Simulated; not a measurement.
```
CELL_PARAMETERS angstrom
      4.05582     0.00000     0.00000
     -2.02791     3.51244     0.00000
      0.00000     0.00000    26.61809
ATOMIC_POSITIONS crystal
  Ga 0.00000 0.00000 0.99993
  As 0.00000 0.00000 0.09390
  Ga 0.66667 0.33333 0.12520
  As 0.66667 0.33333 0.21856
  Ga 0.33333 0.66667 0.24979
  As 0.33333 0.66667 0.34318
  Ga 0.00000 0.00000 0.37461
  As 0.00000 0.00000 0.46852
  Ga 0.33333 0.66667 0.50000
  As 0.33333 0.66667 0.59381
  Ga 0.00000 0.00000 0.62531
  As 0.00000 0.00000 0.71920
  Ga 0.33333 0.66667 0.75050
  As 0.33333 0.66667 0.84388
  Ga 0.66667 0.33333 0.87511
  As 0.66667 0.33333 0.96849
```

These are PBE (plane waves to 420 eV, PAW) values and carry that method's errors. No spin–orbit coupling; PBE gaps are too small against experiment. Its k-point mesh 12×12×2, Fermi–Dirac width 0.01 eV.

Q: Which polytype is this, and how does it compare with the cubic form?

A: GaAs 8H (hcchhhcc), stacking ACBABABC, hexagonality 50 %, space group P3m1 (a stacking that need not occur in nature); +5.8 meV/atom against 3C, layer spacing over a = 0.8204 (ideal 0.8165).
